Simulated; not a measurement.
Base system: Zr$_{3}$N$_{4}$ (space group I-43d, No. 220; a = 6.783 Å). Axes: x, y, z lie along the cube axes.

Method: plane-wave PAW DFT at the PBE level (unnamed code 420 eV), no SOC.

A first run, uniaxial strain ε_xx = +0.78 %, gives secant values C11 ≈ 330 GPa and C12 ≈ 100 GPa from its stress. A second run applies biaxial strain +2.61 %, plane normal [001], relaxed out of plane.

**Question.** What does linear elasticity predict for −ε⊥/ε∥ in the second run, and what does the run give?

**Answer.** Linear elasticity: 2 C12/C11 = 0.61. The run gives 0.55; any difference comes from nonlinear terms at these strains and numerical noise.

Whether these cells are dynamically stable was not tested.
